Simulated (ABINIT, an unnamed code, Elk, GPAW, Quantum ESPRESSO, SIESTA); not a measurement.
## Code comparison for MgBr₂ (P-3m1, 3 atoms in the cell)

Self-consistent single point.

```xyz
3
Lattice="3.7614 0.0000 0.0000 -1.8807 3.2575 0.0000 0.0000 0.0000 6.2425" Properties=species:S:1:pos:R:3 pbc="T T T"
Mg     0.0000     0.0000     0.0000
Br     0.0000     2.1717     1.4575
Br     1.8807     1.0858     4.7850
```

Shared settings, as the unnamed code writes them: kpoints.mp_grid.grid = 6 6 3; scf.occupations.method = fixed. Potentials and cutoffs stand in the table.

```json
[
 {"code": "SIESTA", "model": "LDA PW92, numerical atomic orbitals TZP, PseudoDojo LDA standard norm-conserving potentials (rewritten from UPF to PSML)", "pressure (GPa)": "2.13", "largest force (eV/Å)": "0.604", "gap on the mesh (eV)": "4.634", "cutoff": "grid 300 Ry"},
 {"code": "Quantum ESPRESSO", "model": "LDA (PZ), GBRV 1.5 ultrasoft (LDA) pseudopotentials", "pressure (GPa)": "0.79", "largest force (eV/Å)": "0.274", "gap on the mesh (eV)": "4.319", "cutoff": "40 Ry"},
 {"code": "unnamed code", "model": "LDA (PW92), default PAW files made with PBE", "pressure (GPa)": "0.78", "largest force (eV/Å)": "0.267", "gap on the mesh (eV)": "4.321", "cutoff": "default"},
 {"code": "Elk", "model": "LDA (PW92), all-electron FP-LAPW, Elk's shipped species files, default APW+lo basis", "pressure (GPa)": "–", "largest force (eV/Å)": "–", "gap on the mesh (eV)": "4.338", "cutoff": "default"},
 {"code": "GPAW", "model": "LDA (Perdew-Wang 92), GPAW PAW datasets LDA (gpaw-data 1.0.1)", "pressure (GPa)": "0.85", "largest force (eV/Å)": "0.274", "gap on the mesh (eV)": "4.332", "cutoff": "850 eV"},
 {"code": "ABINIT", "model": "LDA (PW92), norm-conserving pseudopotentials (PseudoDojo nc-sr-04 LDA standard)", "pressure (GPa)": "0.84", "largest force (eV/Å)": "0.274", "gap on the mesh (eV)": "4.321", "cutoff": "42 Ha"}
]
```

A dash marks a value that a program does not give, or that is left out as unsure.

Gaps are read on the mesh.

The spread over the programs that give each value: pressure within 1.35 GPa; largest force within 0.337 eV/Å; gap on the mesh within 0.315 eV.

SIESTA uses small atom-centred bases, whose incompleteness enters pressures, forces and empty levels differently from a plane-wave cutoff. Elk treats all electrons, but the usual bases taken here (sphere radii, linearisation, local orbitals, empty states) were not tested for convergence, so the values are no reference for the others. The unnamed code's pressure is given at a fixed set of plane waves, as the other plane-wave codes print theirs. The same LDA comes in different parametrisations, which differ slightly. In the pressure, SIESTA (by 1.32) lies more than 1 GPa from the median of the plane-wave programs. In the gap, SIESTA (by 0.313) lies more than 0.12 eV from the median of the plane-wave programs. In the force vectors, SIESTA (by 0.330) lies more than 0.08 eV/Å from the median of the plane-wave programs.

On the base mesh (10 10 6) the same programs gave: the unnamed code pressure 0.78 GPa, gap on the mesh 4.322 eV; Quantum ESPRESSO pressure 0.78 GPa, gap on the mesh 4.319 eV; ABINIT pressure 0.83 GPa, gap on the mesh 4.321 eV; GPAW pressure 0.84 GPa, gap on the mesh 4.332 eV; Elk gap on the mesh 4.338 eV; SIESTA pressure 2.12 GPa, gap on the mesh 4.635 eV.

The starting cell comes from a database of computed structures (which also holds hypothetical and non-ambient phases and stackings), without a prior relaxation at this level. Its lattice was rescaled by a random factor within 2.5 % of one.

Left out of this page: CP2K (on another mesh); FLEUR (unsound by tests on forces, stress, charge or solver warnings).

Keys are those of the unnamed code.
